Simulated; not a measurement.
V_W in monolayer 1H WSe2 (start: the W site; 48-site cell, 3×3×1 Γ-centred sampling), charge 0. Calculation: PBE, PAW (plane waves to 420 eV).

| Property | Result |
|---|---|
| total energy of the defect cell | -330804.4753 eV |
| total energy of the perfect cell | -341194.5462 eV |
| μ(W) in bcc W, atoms added −1 | -10384.8208 eV |
| Δμ(W), Se-rich | -1.680 eV |

Work out the formation energy.

E_f = E(defect) − E(perfect) − Σ n μ = 10390.071 − (10386.501) = 3.57 eV.
